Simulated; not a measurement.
Start of a relaxation of (CdO)4/(ZnS)2 wurtzite (10-10) superlattice on CdO (CdO and ZnS held in this type, which need not be the stable form):

```xyz
24
Lattice="3.6699 0.0000 0.0000 0.0000 5.7966 0.0000 0.0000 0.0000 19.6465" Properties=species:S:1:pos:R:3 pbc="T T T"
Cd     0.0000     0.0000     0.0000
O      0.0000     2.1795     0.0000
Cd     1.8350     2.8983     1.0594
O      1.8350     5.0778     1.0594
Cd     1.8350     0.0000     3.1783
O      1.8350     2.1795     3.1783
Cd     0.0000     2.8983     4.2377
O      0.0000     5.0778     4.2377
Cd     0.0000     0.0000     6.3566
O      0.0000     2.1795     6.3566
Cd     1.8350     2.8983     7.4160
O      1.8350     5.0778     7.4160
Cd     1.8350     0.0000     9.5348
O      1.8350     2.1795     9.5348
Cd     0.0000     2.8983    10.5943
O      0.0000     5.0778    10.5943
Zn     0.0000     0.0000    12.8093
S      0.0000     2.1795    12.8093
Zn     1.8350     2.8983    13.9648
S      1.8350     5.0778    13.9648
Zn     1.8350     0.0000    16.2760
S      1.8350     2.1795    16.2760
Zn     0.0000     2.8983    17.4316
S      0.0000     5.0778    17.4316
```

Calculation: PBE (plane waves to 420 eV, PAW). Scalar-relativistic, without spin–orbit coupling. Its k-point mesh 9×5×2, Fermi–Dirac width 0.01 eV.

Held fixed: cell quantities a, b, angles; free forces relaxed under 0.02 eV/Å.

Problem. What does it relax into, and how much energy is released?

Solution. The energy falls by 1.202 eV, and the end has space group Pmc2_1, which the start had and the run cannot lower.

```xyz
24
Lattice="3.6699 0.0000 0.0000 0.0000 5.7966 0.0000 0.0000 0.0000 19.6764" Properties=species:S:1:pos:R:3 pbc="T T T"
Cd     0.0000     0.0475     0.1035
O      0.0000     2.2697    -0.0983
Cd     1.8350     2.9599     0.9878
O      1.8350     5.1865     1.1496
Cd     1.8350     0.0710     3.2575
O      1.8350     2.3058     3.1132
Cd     0.0000     2.9642     4.1880
O      0.0000     5.1980     4.3040
Cd     0.0000     0.0659     6.4223
O      0.0000     2.2997     6.3063
Cd     1.8350     2.9692     7.3529
O      1.8350     5.2041     7.4971
Cd     1.8350     0.0616     9.6226
O      1.8350     2.2882     9.4608
Cd     0.0000     2.9458    10.5068
O      0.0000     5.1680    10.7086
Zn     0.0000    -0.2366    12.6417
S      0.0000     2.0577    12.8587
Zn     1.8350     2.6803    14.1108
S      1.8350     4.9628    13.9394
Zn     1.8350    -0.2179    16.1759
S      1.8350     2.0645    16.3473
Zn     0.0000     2.6617    17.6450
S      0.0000     4.9560    17.4279
```
